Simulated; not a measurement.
```xyz
2
Lattice="0.0000 3.1907 3.0950 3.1907 0.0000 3.0950 3.1907 3.1907 0.0000" Properties=species:S:1:pos:R:3 pbc="T T T"
K      0.0000     0.0000     0.0000
Cl     3.1907     3.1907     3.0950
```

No spin polarisation.

All numbers come from PBE, spin-orbit coupling left out. Γ-centred 9×9×9 mesh, Fermi–Dirac width 0.05 eV.

Question: Predict the electron mass and valence-band top at Γ.

Answer: 
- Electron mass = 0.47 mₑ along z, 0.44 mₑ across (at Γ)
- Valence-band top at Γ (three highest levels, from the VBM) = 0.00, -0.02, -0.02 eV

The levels and masses belong to the bands next to the band gap. The cells carry an imposed strain or load. Effective masses come from finite differences of ±0.01 Å⁻¹. No phonon test of stability was made. The cell was made from KCl in the rock salt structure (space group Fm-3m, No. 225) by this change: uniaxial strain ε_zz = −3.00 %.
